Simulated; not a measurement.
Defect migration in TiO2 (Pbcn): interstitial O, charge state -2. Calculation: PBE, PAW (plane waves to 420 eV).

Cell of 96 host sites held at the relaxed PBE lattice; the Γ point alone; Fermi-Dirac width 0.01 eV, spin-restricted; finite-size errors left in. Static, classical nuclei. The charge state is imposed; whether it is stable for some Fermi level was not computed. Sites that were not tried may lie lower.

Barriers: single points on a 2×2×2 k-point mesh shifted by half a step at the bands' geometries (they differ from the bands' own by up to 0.05 eV, and are uncertain by about as much).

The step: several atoms move together, O the farthest. Atoms about the jump, Cartesian Å from the middle of the jump, before and after:

| atom | x0 | y0 | z0 | x1 | y1 | z1 |
|---|---|---|---|---|---|---|
| O1 | 0.08 | 0.00 | 0.44 | -0.08 | 0.00 | -0.44 |
| Ti2 | 0.05 | 2.04 | 0.02 | -0.05 | 2.04 | -0.02 |
| Ti3 | 2.11 | -0.37 | 0.06 | 1.97 | -0.49 | -0.06 |
| Ti4 | -1.97 | -0.49 | 0.06 | -2.11 | -0.37 | -0.06 |
| O5 | 1.58 | 1.26 | 1.21 | 1.27 | 0.84 | 1.13 |
| O6 | -1.27 | 0.84 | -1.13 | -1.58 | 1.26 | -1.21 |
| O7 | -1.39 | -0.89 | 1.86 | -1.25 | -0.80 | 1.67 |
| O8 | 1.25 | -0.80 | -1.67 | 1.39 | -0.89 | -1.86 |
| Ti9 | 0.09 | 0.38 | 2.41 | 0.02 | 0.30 | 2.56 |
| Ti10 | -0.02 | 0.30 | -2.56 | -0.09 | 0.38 | -2.41 |
| O11 | 1.27 | -2.17 | 0.81 | 1.21 | -2.12 | 0.80 |
| O12 | -1.21 | -2.12 | -0.80 | -1.27 | -2.17 | -0.81 |
| O13 | -1.04 | 1.98 | 1.63 | -1.08 | 1.93 | 1.60 |
| O14 | 1.08 | 1.93 | -1.60 | 1.04 | 1.98 | -1.63 |
| Ti15 | 0.04 | -3.34 | -0.01 | -0.04 | -3.34 | 0.01 |
| O16 | 3.51 | 0.62 | -0.79 | 3.45 | 0.59 | -0.82 |
| O17 | -3.45 | 0.59 | 0.82 | -3.51 | 0.62 | 0.79 |
| O18 | 1.25 | -0.81 | 3.26 | 1.24 | -0.85 | 3.33 |
| O19 | -1.24 | -0.85 | -3.33 | -1.25 | -0.81 | -3.26 |
| O20 | 1.19 | 3.55 | 0.78 | 1.23 | 3.43 | 0.83 |
| O21 | -1.23 | 3.43 | -0.83 | -1.19 | 3.55 | -0.78 |
| O22 | 3.31 | -0.79 | 1.59 | 3.30 | -0.83 | 1.61 |
| O23 | -3.30 | -0.83 | -1.61 | -3.31 | -0.79 | -1.59 |

Q: Give the saddle-point geometry and the barrier.

A: 
```csv
atom,x,y,z
O1,0.00,0.08,0.00
Ti2,0.00,2.10,0.00
Ti3,2.06,-0.39,0.04
Ti4,-2.06,-0.39,-0.03
O5,1.48,1.12,1.22
O6,-1.49,1.12,-1.21
O7,-1.35,-0.85,1.75
O8,1.34,-0.85,-1.74
Ti9,0.01,0.32,2.42
Ti10,-0.02,0.32,-2.41
O11,1.23,-2.11,0.81
O12,-1.24,-2.11,-0.81
O13,-1.06,1.96,1.63
O14,1.05,1.95,-1.63
Ti15,0.00,-3.32,0.00
O16,3.46,0.61,-0.80
O17,-3.47,0.61,0.81
O18,1.22,-0.82,3.28
O19,-1.23,-0.82,-3.27
O20,1.19,3.51,0.80
O21,-1.20,3.51,-0.80
O22,3.30,-0.80,1.60
O23,-3.31,-0.80,-1.60
```
It lies 0.25 eV above the start and 0.25 eV above the end. The saddle point's order was not checked, and it lies on a symmetry element of the cell, where a band can be held.
